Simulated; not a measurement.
## Pulling apart fcc Cu on a (210) plane

A periodic column of 15 atoms of fcc Cu on a (210) plane, 12.2 Å high with a cross-section of 14.73 Å², is opened rigidly by δ between two planes (Cu and Cu) that lie 0.81 Å apart in the crystal; no atom relaxes. E is the energy per area over the closed crystal. It reaches 3.34 J/m² at δ = 3.5 Å and 3.394 J/m² at 7 Å, which is taken as W, the work of separation into unrelaxed faces. Rose's binding relation, made for metals, has E = W·[1 - (1 + t)·exp(-t)] with t = δ/λ, so each row gives a t, and t should be a line through zero in δ. At large t a small error in W moves t much: 1 % in W is about 0.05 at t = 3. These are PBE (plane waves to 420 eV, PAW) values and carry that method's errors. All rows share a 13×10×4 k mesh and Fermi-Dirac smearing of 0.1 eV (energies taken to zero smearing), without spin polarisation or spin-orbit coupling.

| δ (Å) | t | E (J/m²) |
|---|---|---|
| 0.30 | 0.48 | 0.290 |
| 0.45 | 0.73 | 0.559 |
| 0.60 | 0.97 | 0.855 |
| 0.80 | 1.29 | 1.253 |
| 1.00 | 1.61 | 1.628 |
| 1.70 | ? | ? |

### Question
Fit t against δ with a straight line, and predict the withheld value at δ = 1.70.

### Answer
With u = δ - 0.63, the rows have u = -0.33000, -0.18000, -0.03000, 0.17000, 0.37000. Means: u 0, t 1.016. About the means, the sum of products is 0.49610 and the sum of squares of u is 0.30800; the slope is their ratio. Least squares gives t = 1.016 + 1.611·u. Residuals (row less fit): -0.004, 0.004, 0.002, 0.000, -0.002; standard error 0.004 (degrees of freedom: 3). The slope gives λ = 0.62 Å, and the line's value at δ = 0 is 0.00, where the relation has zero. The relation's largest opening stress is W/(e·λ) = 3.394/(2.718 × 0.62) × 10 = 20 GPa; the steepest step between computed openings has 20 GPa. At the withheld row, u = 1.07000, so t = 1.016 + 1.611 × 1.07000 = 2.740. The calculation gives 2.78, 0.040 above the prediction (1.7 % of the range of t in the table). The row lies outside the fitted rows, so this is an extrapolation.

 Openings of 0.15, 1.3, 2.2 and 2.8 Å were run too and aren't shown. Only series are tabulated where E rises all the way to W of 0.6 J/m² or more and the shown t lie near a line through zero, so the table doesn't show how often the relation holds.

In energy, the predicted t means E = 3.394 × [1 - (1 + 2.74)·exp(-2.74)] = 2.57 J/m², against 2.60 J/m² from the run.

Each row is one calculation, so residuals can be the form's limits or numerical noise.
